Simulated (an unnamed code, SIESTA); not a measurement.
**InCuS2 (I-42d, 8 atoms in the cell) computed with different codes at matched settings**

Self-consistent single point.

```
InCuS2
1.0
   -2.81182     2.81182     5.66711
    2.81182    -2.81182     5.66711
    2.81182     2.81182    -5.66711
In Cu S
2 2 4
Cartesian
  0.00000   0.00000   5.66711
  2.81182   0.00000   2.83356
  0.00000   2.81182   2.83356
  0.00000   0.00000   0.00000
  1.56787   1.40591   7.08389
  4.21772   1.24395  -1.41678
  1.24395   1.40591   1.41678
 -1.40591   1.56787   4.25034
```

Shared settings, as the unnamed code writes them: kpoints.mp_grid.grid = 4 4 4; magnetization.spin_orbit = true; scf.occupations.method = gaussian; scf.occupations.width = 0.136 eV. Potentials and cutoffs stand in the table.

```
code                                                                                                                                                         model  pressure (GPa)  largest force (eV/Å)       cutoff
------  ----------------------------------------------------------------------------------------------------------------------------------------------------------  --------------  --------------------  -----------
unnamed                                                                                                                    PBE with spin-orbit coupling, PAW files           -1.59                 0.007       420 eV
SIESTA  GGA PBE with spin-orbit coupling, numerical atomic orbitals DZP, PseudoDojo PBE fully relativistic norm-conserving potentials (rewritten from UPF to PSML)               –                 0.049  grid 400 Ry
```

A dash marks a value that a program does not give, or that is left out as unsure. The unnamed code's pressure is given without its Pulay correction; with it, the pressure is -1.54 GPa.

The spread over the programs that give each value: largest force within 0.042 eV/Å.

SIESTA uses small atom-centred bases, whose incompleteness enters pressures, forces and empty levels differently from a plane-wave cutoff.

The starting cell comes from a database of computed structures (which also holds hypothetical and non-ambient phases and stackings), without a prior relaxation at this level. Its lattice was rescaled by a random factor within 2.5 % of one.

Keys are those of the unnamed code.
